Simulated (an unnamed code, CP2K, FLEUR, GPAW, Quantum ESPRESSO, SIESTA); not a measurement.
RuSi (P2_13, 8 atoms in the cell) computed with different codes at matched settings

Self-consistent single point.

```yaml
crystal:
  lattice:
    - [4.59613, 0.00000, 0.00000]
    - [0.00000, 4.59613, 0.00000]
    - [0.00000, 0.00000, 4.59613]
  atoms:
    - { symbol: Si, position: [0.16200, 0.33800, 0.66200] }
    - { symbol: Si, position: [0.66200, 0.16200, 0.33800] }
    - { symbol: Si, position: [0.83800, 0.83800, 0.83800] }
    - { symbol: Si, position: [0.33800, 0.66200, 0.16200] }
    - { symbol: Ru, position: [0.87200, 0.62800, 0.37200] }
    - { symbol: Ru, position: [0.37200, 0.87200, 0.62800] }
    - { symbol: Ru, position: [0.12800, 0.12800, 0.12800] }
    - { symbol: Ru, position: [0.62800, 0.37200, 0.87200] }
```

All programs got the same cell, k-point mesh and kind of occupations (in the unnamed code's words: kpoints.mp_grid.grid = 7 7 7; scf.occupations.method = fermi_dirac; scf.occupations.width = 0.0037 Ry); potentials, basis and cutoffs are each program's usual ones.

| code | model | pressure (GPa) | largest force (eV/Å) | gap on the mesh (eV) | k-points | cutoff |
|---|---|---|---|---|---|---|
| unnamed code | PBE, default PAW files | 27.11 | 0.809 | 0.280 | 24 | 30.9 Ry |
| SIESTA | GGA PBE, numerical atomic orbitals DZP, PseudoDojo PBE standard norm-conserving potentials (rewritten from UPF to PSML) | 27.83 | 1.017 | 0.266 | 172 | grid 400 Ry |
| CP2K | PBE, GPW, DZVP-MOLOPT-SR-GTH basis, GTH-PBE potentials (GTH_POTENTIALS) | 27.86 | 0.793 | 0.295 | 172 | grid 500 Ry |
| Quantum ESPRESSO | PBE, GBRV 1.5 ultrasoft (PBE) pseudopotentials | 26.78 | 0.802 | 0.279 | 24 | 40 Ry |
| GPAW | PBE, GPAW PAW datasets PBE (gpaw-data 1.0.1) | 28.31 | 0.922 | 0.269 | 24 | 550 eV |
| FLEUR | PBE, all-electron FLAPW (FLEUR), scalar-relativistic valence | – | 0.838 | 0.280 | 24 | Kmax 4.1 1/bohr |

Size of the force on each atom (eV/Å): Sizes of forces hide their directions.

| code | Si1 | Si2 | Si3 | Si4 | Ru5 | Ru6 | Ru7 | Ru8 |
|---|---|---|---|---|---|---|---|---|
| unnamed code | 0.245 | 0.245 | 0.245 | 0.245 | 0.809 | 0.809 | 0.809 | 0.809 |
| SIESTA | 0.257 | 0.257 | 0.257 | 0.257 | 1.017 | 1.017 | 1.017 | 1.017 |
| CP2K | 0.186 | 0.186 | 0.186 | 0.186 | 0.793 | 0.793 | 0.793 | 0.793 |
| Quantum ESPRESSO | 0.240 | 0.240 | 0.240 | 0.240 | 0.802 | 0.802 | 0.802 | 0.802 |
| GPAW | 0.246 | 0.246 | 0.246 | 0.246 | 0.922 | 0.922 | 0.922 | 0.922 |
| FLEUR | 0.250 | 0.250 | 0.250 | 0.250 | 0.838 | 0.838 | 0.838 | 0.838 |

A dash marks a value that a program does not give, or that is left out as unsure.

Gaps are read on the mesh.

The spread over the programs that give each value: pressure within 1.53 GPa; largest force within 0.224 eV/Å; gap on the mesh within 0.029 eV.

The starting cell has typed, rounded lattice constants, without a prior relaxation at this level. Its lattice was rescaled by a random factor within 2.5 % of one. On the unnamed code's run: Spin polarisation is off. In the base run, with a pressure of about 27 GPa the cell is away from its equilibrium volume at this level.

### Question
Why do the programs differ, and what cannot be compared?

### Answer
Differences of this kind can come from the potentials, where these differ, and from what each basis and cutoff leave unconverged. The valence holds different numbers of electrons (unnamed code 80, SIESTA 80, CP2K 80, Quantum ESPRESSO 80, GPAW 80, FLEUR 72). The zero of total energies and Fermi levels follows the potentials and each program's conventions, so they are not compared here. SIESTA and CP2K use small atom-centred bases, whose incompleteness enters pressures, forces and empty levels differently from a plane-wave cutoff. FLEUR treats all electrons, but the usual bases taken here (sphere radii, linearisation, local orbitals, empty states) were not tested for convergence, so the values are no reference for the others. The unnamed code's pressure is given at a fixed set of plane waves, as the other plane-wave codes print theirs; with its correction for the finite basis it is 27.18 GPa. The unnamed code's smearing width was typed in Ry to four decimals, so it matches the others to a few per cent. The programs reduce the same mesh by symmetry to different extents, which changes the work and not the result. In the pressure, GPAW (by 1.20) lies more than 1 GPa from the median of the plane-wave programs. In the force vectors, SIESTA (by 0.207) and GPAW (by 0.113) lie more than 0.08 eV/Å from the median of the plane-wave programs.

Left out of this page: ABINIT (stopped by limits of time or memory).

Keys are those of the unnamed code.
